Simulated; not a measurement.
**TlCl: energy against volume**

TlCl (CsCl type, Pm-3m, 26.775 Å³/atom at rest, cube axes along x, y and z) under an equal strain ε along all three axes. PBEsol in a plane-wave DFT program (PAW, default set), 420 eV, 9×9×9 Γ-centred mesh, Fermi-Dirac smearing 0.05 eV; ions are relaxed within the symmetry of each cell.

Here V stands for volume and E for E less E0.

| volume (Å³/atom) | E less E0 (meV/atom) | pressure (GPa) |
|---|---|---|
| 25.200 | 9.76 | 2.12 |
| 25.588 | 5.37 | 1.52 |
| 25.979 | 2.32 | 0.97 |
| 26.375 | 0.56 | 0.46 |
| 26.775 | 0.00 | -0.01 |
| 27.178 | 0.57 | -0.44 |
| 27.586 | 2.20 | -0.83 |
| 27.998 | 4.81 | -1.20 |
| 28.413 | 8.36 | -1.53 |
| 29.257 | ? | ? |

The 9 complete rows are fitted with the third-order Birch-Murnaghan form, a cubic in V^(-2/3), E against V. With u = V^(-2/3) - 0.1118, the rows have u = 0.0045410, 0.0033620, 0.0022036, 0.0010596, -0.0000673, -0.0011746, -0.0022680, -0.0033452, -0.0044039. Least squares gives E = 0.002 + 46.2·u + 452096·u² + 2442201·u³. Residuals (row less fit): -0.003, 0.010, -0.005, -0.001, -0.001, 0.002, 0.006, -0.005, 0.002; standard error 0.006 (degrees of freedom: 5). Its minimum lies at u = -0.0000511, so V0 = (0.1117489)^(-3/2) = 26.77. There d²E/du² = 903400 and d³E/du³ = 1.465e7, so B0 = (4/9) × 26.77^(-7/3) × 903400 × 0.160218 = 30.0 GPa (the last factor turns the table's units into GPa).

Q: What does the fit predict for E at V = 29.257, and how far is the calculated value from it?

A: u = -0.0064794, so E = 0.002 + 46.2 × (-0.0064794) + 452096 × (-0.0064794)² + 2442201 × (-0.0064794)³ = 18.018 meV/atom. The calculation gives 18.03 meV/atom, 0.012 meV/atom above the prediction (0.1 % of the range of E in the table). The row lies outside the fitted rows, so this is an extrapolation. From the scatter of the fitted rows alone, a prediction at this place has a standard error of 0.026 meV/atom, so the miss is 0.5 times that.

The primitive cell can neither tilt nor turn polar against its symmetry, as such crystals can under strain. Other structures, which can take over under pressure, weren't tried. Rows are the converged runs of the series near zero and its far end; series whose fitted rows scatter by over a few per cent of the range, as at a crossing or softening among them, aren't shown in this form.
